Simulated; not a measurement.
Adsorption energy and surface dipole of H on the 1x1 (110) surface of bcc W, one in a 2x2 cell, started at the site 'hollow W-W-W', worked from the runs' numbers; total energies count from the potentials' own zero.

Calculation: PBE (plane waves to 420 eV, PAW).

Model: 17-atom slab, 6.6 Å thick at the start under the adsorbate (thin: gaps and levels are the slab's own), 6x6x1 mesh, Fermi-Dirac 0.1 eV, dipole correction, 8 atoms held, the rest relaxed; symmetry of the start imposed; no spin, no spin-orbit, no U, no dispersion correction. At the end it is bonded to 3 W. In PBE it is, or lies within 0.03 eV of, the lowest of the starts that converged.

```json
[
 {"quantity": "slab with the adsorbate", "value": "-166162.167 eV"},
 {"quantity": "clean slab, same cell and mesh", "value": "-166145.498 eV"},
 {"quantity": "reference, ½ H2(g)", "value": "-15.872 eV"},
 {"quantity": "area of the cell", "value": "28.68 Å²"},
 {"quantity": "change of the step from the bottom to the top vacuum level", "value": "-0.076 eV"}
]
```

Question: What is the adsorption energy against this reference?

Answer: E(slab + adsorbate) − E(slab) − E(reference) = -0.80 eV, so in this state the adsorbate is more stable than in the reference, at a coverage of 3.49 a nm².
